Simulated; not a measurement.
The parent structure is MoTe2 (space group P6_3/mmc, No. 194; a = 3.434 Å, c = 13.329 Å; layered, stacked along the Cartesian z axis). Axes: x lies along a and z along c of the hexagonal cell.

Method: Kohn–Sham DFT with the PBEsol-D3(BJ) functional, run with PAW and 420 eV plane waves, no spin-orbit coupling.

The change: every lattice vector is stretched by 1.20 %; the atoms relax in the strained cell.

Problem. Predict the stress tensor and what it implies for the stiffness.

Solution. Stress of the strained cell less that of the base (GPa, compression positive):
```
  -2.36    0.00    0.00
   0.00   -2.36    0.00
   0.00    0.00   -1.57
```

Then B = −ΔP/(ΔV/V₀) with ΔV/V₀ = 0.0364 gives secant stiffness values (nonlinear terms included at this strain): B (at held cell shape, above the free-shape value) ≈ 58 GPa.

As a check, the harmonic strain energy −½ V₀ Δσ:ε is 5.3 meV/atom; the computed energy rise is 5.6 meV/atom.

No phonon test of stability was made.
